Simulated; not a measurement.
# Na2S: stress against strain

Na2S (antifluorite, Fm-3m, 22.900 Å³/atom at rest, cube axes along x, y and z) under a strain ε along a cube axis (axis z), the other axes held. PBEsol in a plane-wave DFT program (PAW, default set), 420 eV, 9×9×9 Γ-centred mesh, Fermi-Dirac smearing 0.05 eV; ions are relaxed within the symmetry of each cell. Stress is positive for a compressed cell.

Here s stands for strain and y for stress zz.

| strain (%) | stress zz (GPa) |
|---|---|
| -1.50 | 0.85 |
| -1.00 | 0.57 |
| -0.50 | 0.28 |
| 0.00 | 0.01 |
| 0.50 | -0.27 |
| 1.00 | -0.54 |
| 1.50 | -0.81 |
| 3.00 | ? |

Task: Using a straight line, estimate the missing y at s = 3.00 from the other rows, showing the fit.

Result: Means: s 0, y 0.013. About the means, the sum of products is -3.8750 and the sum of squares of s is 7.0000; the slope is their ratio. Least squares gives y = 0.013 - 0.5536·s. Residuals (row less fit): 0.007, 0.003, -0.010, -0.003, -0.006, 0.001, 0.007; standard error 0.007 (degrees of freedom: 5). The slope gives the elastic constant C11 = 55 ± 0.3 GPa. At the withheld row, y = 0.013 - 0.5536 × 3.0 = -1.648 GPa. The calculation gives -1.60 GPa, 0.048 GPa above the prediction (2.0 % of the range of y with this row included). The row lies outside the fitted rows, so this is an extrapolation. From the scatter of the fitted rows alone, a prediction at this place has a standard error of 0.011 GPa, so the miss is 4.4 times that.

One order more, fitted to all 13 runs of the series, follows each within 0.01, so the miss is the next term of a smooth law. Rows are the converged runs of the series near zero and its far end; series whose fitted rows scatter by over a few per cent of the range, as at a crossing or softening among them, aren't shown in this form. Most that stay on the fit to the last digits aren't either.
